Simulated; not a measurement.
One structure in several materials: (110) film, 7 layers, bare

Method: PBE (plane waves to 420 eV, PAW).

Model cells with vacuum, each cut from its own PBE crystal and relaxed in the symmetry of the start; in-plane lattice held, smallest surface cell. Spin was allowed only where a name says so.

No spin-orbit coupling.

| material | gap (eV) |
|---|---|
| AlP (zinc blende) | 1.09 |
| ZnTe (zinc blende) | 1.48 |
| AlAs (zinc blende) | ? |
| AlSb (zinc blende) | ? |

**Question.** Some entries are withheld; supply them.

**Answer.** 
- AlAs (zinc blende), gap (eV): 0.89
- AlSb (zinc blende), gap (eV): 0.61
